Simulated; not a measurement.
Ca, response to strain

The parent structure is Ca in the fcc (Cu type) structure (space group Fm-3m, No. 225; relaxed with 0.1 eV smearing).

```xyz
1
Lattice="0.0000 2.7279 2.7279 2.7279 0.0000 2.7279 2.7279 2.7279 0.0000" Properties=species:S:1:pos:R:3 pbc="T T T"
Ca     0.0000     0.0000     0.0000
```

Cartesian axes are those of the cell as printed.

Strains are applied to the cell and any free atomic positions relax; under biaxial strain the out-of-plane vector relaxes too.

The values are results of plane-wave PAW DFT at the PBEsol level (unnamed code 420 eV), no spin-orbit coupling, not measurements.

| biaxial strain, plane normal [111], relaxed out of plane (%) | out-of-plane strain (%) |
|---|---|
| 0 | 0.00 |
| 0.42 | ? |
| 0.83 | -0.30 |
| 1.25 | -0.46 |
| 1.67 | -0.63 |
| 2.08 | -0.79 |
| 2.5 | -0.97 |

Q: Fit ε⊥ = −νε + γε² (strains in %) to the rows shown and predict the withheld row.

A: Least squares on the printed values gives ν = 0.35 (the biaxial Poisson response) and γ = -0.015 (largest residual 0.00 %); this predicts -0.15 %, and the run gives -0.14 %, in agreement.

No phonon test of stability was made.
